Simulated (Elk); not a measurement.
Worked example: self-consistent single point of a sheet of PtS2 (3 atoms in the cell) in Elk.

Level of theory: PBE, spin-orbit coupling in second variation, all-electron FP-LAPW, Elk's shipped species files, default APW+lo basis run with Elk.

```
CELL_PARAMETERS angstrom
      3.35403     0.00000     0.00000
     -1.67701     2.90467     0.00000
      0.00000     0.00000    16.79262
ATOMIC_POSITIONS crystal
  Pt 0.00000 0.00000 0.50000
  S  0.33333 0.66667 0.58315
  S  0.66667 0.33333 0.41685
```

Reference input (self-consistent single point, DFT, PBE, all-electron FP-LAPW, Elk's shipped species files, default APW+lo basis): xctype = 20; swidth = 0.00367493 Ha; ngridk = 11 11 1; maxscl = 100. This run's input differs from it in these lines:

```diff
@@ -5,2 +5,11 @@
   20
+
+spinorb
+  .true.
+
+lmaxi
+  3
+
+nempty
+  10
```

The program printed (abridged):

```
│ Self-consistent loop started │
│ Loop number : 1 │
 total energy                :     -19196.9898979
 total moment                :  -0.7070817447E-18  0.5642082867E-18  0.1717085502E-21
│ Loop number : 2 │
 total energy                :     -19199.5366024
 total moment                :  -0.2731425664E-17 -0.5247670129E-17 -0.1026184731E-21
RMS change in Kohn-Sham potential (target) :   0.2898459691     (  0.1000000000E-05)
Absolute change in total energy (target)   :    2.546704513     (  0.1000000000E-03)
│ Loop number : 3 │
 total energy                :     -19200.1715956
   [... lines left out ...]
 total energy                :     -19245.3631574
 total moment                :  -0.1920580905E-15 -0.2696540856E-15  0.6520438255E-21
RMS change in Kohn-Sham potential (target) :   0.5540327160E-06 (  0.1000000000E-05)
Absolute change in total energy (target)   :   0.1688361117E-03 (  0.1000000000E-03)
│ Loop number : 15 │
 total energy                :     -19245.3630599
 total moment                :  -0.1911907672E-15 -0.2705501019E-15 -0.3501637866E-21
RMS change in Kohn-Sham potential (target) :   0.1839862265E-06 (  0.1000000000E-05)
Absolute change in total energy (target)   :   0.5535714445E-04 (  0.1000000000E-03)
Convergence targets achieved

│ Loop number : 16 │

Energies :
 Fermi                       :    -0.427114720435E-01
 xc effective B-field        :    -0.110488031456E-06
 external B-field            :      0.00000000000
 total energy                :     -19245.3630277
 (external B-field energy excluded from total)

Density of states at Fermi energy :   0.1731796252
 (states/Hartree/unit cell)

Estimated indirect band gap :   0.5188302421E-01
 from k-point      3 to k-point     15
Estimated direct band gap   :   0.6106662987E-01
 at k-point      3

Charges :
 core                        :    68.00000000
 valence                     :    42.00000000
 interstitial                :    5.844140017
 muffin-tins (core leakage)
  species :    1 (Pt)
   atom    1                 :    76.64506494     (  0.7642233025E-03)
   [... lines left out ...]
  species :    2 (S)
   atom    1                 :   0.1052941643E-18 -0.5068905485E-18   0.000000000
   atom    2                 :   0.1052941643E-18 -0.5068905485E-18   0.000000000
 total in muffin-tins        :   0.2124213732E-18 -0.1014474453E-17  0.7352002771E-22
 total moment                :  -0.1912508234E-15 -0.2715829517E-15  0.9258140449E-22

│ Self-consistent loop stopped │
```

The run converged in 16 iterations. The count includes the last loop, which Elk runs after its targets are met. Against the reference run the gap on the mesh goes from 1.440 to 1.412 eV.

The starting cell was generated: these elements placed on a structure prototype, without a prior relaxation; it need not be a known phase or ordering of this composition. Its lattice was rescaled in the plane by a random factor within 2.5 % of one. Values depend on the basis (sphere radii, cutoffs, local orbitals), which need not be converged.

Cost on one core of a shared machine: roughly 80 s.
